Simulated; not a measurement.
## SiO2: alloy series

Base system: SiO2 in the rutile structure (space group P4_2/mnm, No. 136; a = 4.185 Å, c = 2.668 Å).

The other end (x = 1) is SiC$_{2}$ in the rutile structure (space group P4_2/mnm, No. 136; a hypothetical phase, not in the database extracts checked): 10.02 Å³/atom, gap zero; this end may not be an ambient phase.

C replaces a fraction x of O; each row is one arrangement (x, atoms in the cell, starting space group or random), fully relaxed.

Calculations: r2SCAN, no spin-orbit coupling, earlier PAW set.

Notes on the quantities. deviation of the volume from the linear: Vegard-type) interpolation; mixing energy: to 0.01 eV only: unlike meshes or grids; against an end that may be hypothetical.

| variant | deviation of the volume from the linear | mixing energy | shortest interatomic distance | density |
|---|---|---|---|---|
| base | – | – | 1.760 Å | 4.27 g/cm³ |
| x(C) = 0.25, 12 atoms, C2/m | ___ | ___ | 1.788 Å | 3.80 g/cm³ |
| x(C) = 0.25, 12 atoms, Cmmm | +2.6 % | +0.25 eV/atom | 1.776 Å | 3.76 g/cm³ |
| x(C) = 0.5, 12 atoms, Pmm2 | ___ | ___ | 1.623 Å | 3.15 g/cm³ |

Q: What belongs in the blanks?

A: 
- x(C) = 0.25, 12 atoms, C2/m, deviation of the volume from the linear: +1.5 %
- x(C) = 0.25, 12 atoms, C2/m, mixing energy: +0.22 eV/atom
- x(C) = 0.5, 12 atoms, Pmm2, deviation of the volume from the linear: +10.6 %
- x(C) = 0.5, 12 atoms, Pmm2, mixing energy: +0.09 eV/atom

A trial with spin polarisation found a lower state for one case, which could not be relaxed; the values given are those without spin. Each cell is one ordered arrangement of few atoms, which overstates ordering effects compared with a random alloy. Whether these cells are dynamically stable was not tested. All final runs are without spin polarisation. Under x(C) = 0.5, 12 atoms, Pmm2 the cell changed shape so far that it is another structure. A zero or small gap of Si2CO3 can be the functional's error rather than a property of the material.
